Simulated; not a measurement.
Consider the energy of the planar defects of cell A: its excess over the perfect crystal divided by two times its cross-section, so a mean of the two. Reaction: 44 Ru (hcp) → cell A.

Cell A: a periodic cell of Ru (hcp, P6₃/mmc) with two planar defects parallel to (2 -1 -1 1), composition Ru44, 21.2 Å² in cross-section and 28.6 Å long, its in-plane vectors held at the host's; spin state with PBE: run without spin, k-point mesh 9×8×2.
```
CELL_PARAMETERS angstrom
      4.71453     0.00000     0.00001
      2.35727     4.50444    -0.00005
      0.00006    -0.00040    28.63502
ATOMIC_POSITIONS crystal
  Ru 0.71221 0.85764 0.99977
  Ru 0.18122 0.32027 0.02351
  Ru 0.27487 0.76934 0.04407
  Ru 0.72938 0.22510 0.06685
  Ru 0.82200 0.68247 0.08988
  Ru 0.26630 0.13380 0.11217
  Ru 0.37298 0.58714 0.13484
  Ru 0.81282 0.04136 0.15775
  Ru 0.91881 0.49556 0.18046
  Ru 0.35877 0.94972 0.20300
  Ru 0.46460 0.40411 0.22554
  Ru 0.90395 0.85878 0.24823
  Ru 0.00978 0.31317 0.27077
  Ru 0.44975 0.76733 0.29331
  Ru 0.55574 0.22153 0.31602
  Ru 0.99558 0.67575 0.33894
  Ru 0.10225 0.12909 0.36161
  Ru 0.54655 0.58042 0.38390
  Ru 0.63917 0.03779 0.40693
  Ru 0.09368 0.49355 0.42970
  Ru 0.18733 0.94262 0.45027
  Ru 0.65634 0.40525 0.47400
  Ru 0.71213 0.35768 0.97401
  Ru 0.18119 0.82035 0.95027
  Ru 0.27483 0.26942 0.92970
  Ru 0.72935 0.72516 0.90693
  Ru 0.82195 0.18253 0.88390
  Ru 0.26627 0.63385 0.86161
  Ru 0.37295 0.08718 0.83894
  Ru 0.81279 0.54139 0.81602
  Ru 0.91880 0.99559 0.79331
  Ru 0.35876 0.44973 0.77077
  Ru 0.46460 0.90412 0.74823
  Ru 0.90395 0.35877 0.72554
  Ru 0.00979 0.81316 0.70300
  Ru 0.44976 0.26731 0.68046
  Ru 0.55576 0.72150 0.65775
  Ru 0.99560 0.17571 0.63484
  Ru 0.10228 0.62904 0.61217
  Ru 0.54661 0.08036 0.58988
  Ru 0.63920 0.53773 0.56685
  Ru 0.09372 0.99347 0.54408
  Ru 0.18737 0.44254 0.52351
  Ru 0.65643 0.90521 0.49977
```

Reference: Ru (hcp, P6₃/mmc), 2 atoms in the cell, the relaxed perfect crystal repeated, atoms not moved again; spin state with PBE: run without spin, k-point mesh 9×8×27 on the run's own vectors.

Computed with an electronic-structure code (plane waves, PAW), the program's default PAW set, cutoff 420 eV, 500 eV for r2SCAN. The structures are at rest with PBE, within the held lattices; other levels are single points on them. Neutral cells; Fermi-Dirac smearing of at most 0.10 eV in the solids, energies taken to zero width. The lattices are those relaxed with PBE, so at other levels the solids can be strained, which adds to the spread. Larger cells are relaxed from a start prepared with the learned potential CHGNet, on a coarser mesh till forces fall under 0.03 eV/Å, which some starts already meet. A dispersion term (D3(BJ), or D4 for r2SCAN) was computed beside these levels and is taken off wherever the name lacks it. The PAW files were made for PBE and serve at the other functionals too. Space groups of crystals are read within 0.01 Å. No zero-point or thermal terms. Cells are local rest points, mostly with their start's symmetry. Values are for these cell sizes. The meshes may leave some tens of mJ/m² unsettled. Cell A has symmetry P2₁/c within 0.02 Å and got no random move, so less symmetric positions, which may lie lower, weren't tried. Values are rounded to 10 mJ/m².

Problem. Predict the value from PBE.

Solution. 930 mJ/m², for 44 Ru (hcp) → cell A.

Problem. List the value at the remaining levels and say how far they part.

Solution. 
| Functional | value (mJ/m²) | less PBE |
|---|---|---|
| r2SCAN | 960 | 30 |

The levels shown span only 30 mJ/m², too little to tell them apart.

The program is a first-principles code.
